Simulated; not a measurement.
Abridged output:

```
Relaxation: its limit of steps is 50 (relax.max_steps)
Pseudopotential: In, paw, valence charge 13
Pseudopotential: Te, paw, valence charge 16
Pseudopotential: Ag, paw, valence charge 19
Crystal: 8 atoms, lattice volume = 280.404 Å³
Basis set: ecut = 420 eV, 5495 PW (Γ), exchange–correlation on 108×108×108 points (8 copies of the dense FFT grid, shifted against one another)
Bands: 77, of which v1, the nominal top of the filled ones, is band 64 counted from 1 (63 counted from 0)
Symmetry: 2 space group operations
k-points: 100 of 343 (time reversal used)
Functional: x = pbe(κ = 0.804, μ = 0.2195149727645171), c = pbe(β = 0.06672455060314922)
SCF iter   1: F=—  HF=-54298.928228 eV  |F-HF|=—  |Δ(HF+E_count)|=         —  Δρ=8.78e-4  dr2=3.70e-3  ethr=1.77e-3  ⟨swp⟩=6.1  Hψ=28893  notcnv=0  defer=125
SCF iter   2: F=—  HF=-54298.928967 eV  |F-HF|=—  |Δ(HF+E_count)|=   7.39e-4  Δρ=5.01e-4  dr2=9.81e-4  ethr=2.89e-6  ⟨swp⟩=2.1  Hψ=12770  notcnv=0  defer=336
SCF 1 converged in 9 iterations: F = -54298.929641 eV  dr2 = 1.09e-10
relax step   1: F+E_penalty+E_count = -54298.92964089 eV  Δ(F+E_penalty+E_count) = +0.000e0 eV  max|allowed force component| = 1.582e-1 eV/Å  Δτ_max = 0.0000 Å  (9 SCF iters, accepted)
Crystal: 8 atoms, lattice volume = 280.404 Å³
SCF iter   1: F=—  HF=-54298.934359 eV  |F-HF|=—  |Δ(HF+E_count)|=         —  Δρ=1.33e-3  dr2=3.20e-3  ethr=2.56e-6  ⟨swp⟩=3.0  Hψ=24056  notcnv=0  defer=499
SCF iter   2: F=—  HF=-54298.933511 eV  |F-HF|=—  |Δ(HF+E_count)|=   8.48e-4  Δρ=6.02e-4  dr2=7.10e-4  ethr=2.50e-6  ⟨swp⟩=2.0  Hψ=8392  notcnv=0  defer=499
SCF 2 converged in 9 iterations: F = -54298.933414 eV  dr2 = 1.20e-10
relax step   2: F+E_penalty+E_count = -54298.93341368 eV  Δ(F+E_penalty+E_count) = -3.773e-3 eV  max|allowed force component| = 1.543e-1 eV/Å  Δτ_max = 0.0302 Å  (9 SCF iters, accepted)
Crystal: 8 atoms, lattice volume = 280.404 Å³
SCF iter   1: F=—  HF=-54298.937728 eV  |F-HF|=—  |Δ(HF+E_count)|=         —  Δρ=6.68e-4  dr2=8.36e-4  ethr=5.67e-6  ⟨swp⟩=3.8  Hψ=16462  notcnv=0  defer=497
SCF iter   2: F=—  HF=-54298.937490 eV  |F-HF|=—  |Δ(HF+E_count)|=   2.38e-4  Δρ=2.86e-4  dr2=1.59e-4  ethr=6.53e-7  ⟨swp⟩=2.0  Hψ=10117  notcnv=0  defer=497
SCF 3 converged in 8 iterations: F = -54298.937459 eV  dr2 = 5.76e-10
relax step   3: F+E_penalty+E_count = -54298.93745935 eV  Δ(F+E_penalty+E_count) = -4.046e-3 eV  max|allowed force component| = 1.274e-2 eV/Å  Δτ_max = 0.0164 Å  (8 SCF iters, accepted)
[...]
Fermi energy:    7.044911 eV
--- Forces (eV/Å), atoms counted from 1 ---
  atom   1  In    -0.00018663     0.00030733     0.00003822
  atom   2  In     0.00018663     0.00030733    -0.00003822
  atom   3  Te    -0.00024092    -0.00172049    -0.00135633
  atom   4  Te     0.00000000    -0.00070854     0.00000000
  atom   5  Te     0.00024092    -0.00172049     0.00135633
  atom   6  Te     0.00000000     0.00015394     0.00000000
  atom   7  Ag     0.00341933     0.00168928     0.00028201
  atom   8  Ag    -0.00341933     0.00168928    -0.00028201
--- Stress (GPa, compression-positive) ---
        0.002708       0.000000      -0.456603
        0.000000       0.003530       0.000000
       -0.456603       0.000000       0.006052
  P = ⅓ Tr σ = 0.0041 GPa (0.041 kbar)
--- Relaxed structure (5 steps of the walk, 5 accepted, 0 SCFs on fresh bases) ---
  atoms:
    - { symbol: In, position: [0.5011219190048617, 0.4988163260931781, -0.00011245375778011317] }
    - { symbol: In, position: [0.25107122014904176, 0.7511836739068218, 0.5023055929116835] }
    - { symbol: Te, position: [0.37296584113717757, 0.37016645613407045, 0.4915020244025977] }
    - { symbol: Te, position: [0.6284617509738784, 0.12499999999999994, 0.0034617509738784687] }
    - { symbol: Te, position: [0.8713355682685271, 0.8798335438659294, 0.502799385003107] }
    - { symbol: Te, position: [0.11732046351831805, 0.625, 0.9923204635183182] }
    - { symbol: Ag, position: [0.003835357150059895, -0.00023136412350362295, 0.0036565156746315775] }
    - { symbol: Ag, position: [0.7538878797981354, 0.2502313641235036, 0.5040667212735638] }
```

What was computed, and what are the main results?

InAgTe2, 8 atoms in the cell, with PBE (plane waves to 420 eV, PAW, no spin-orbit coupling). The last SCF converged to F = -54298.937679 eV, or -6787.3672 eV per atom, at a pressure of 0.00 GPa. The total energy compares only with runs of the same code, potentials and settings.

Spin-orbit coupling, missing from the scalar runs, can matter with Te. The cells carry an imposed strain or load. Stability against distortions was not tested. All final runs are without spin polarisation. The cell was made from InAgTe₂ in the chalcopyrite structure (space group I-42d, No. 122) by this change: tensor shear ε_xz = +1.20 %.

Keys are those of the program.
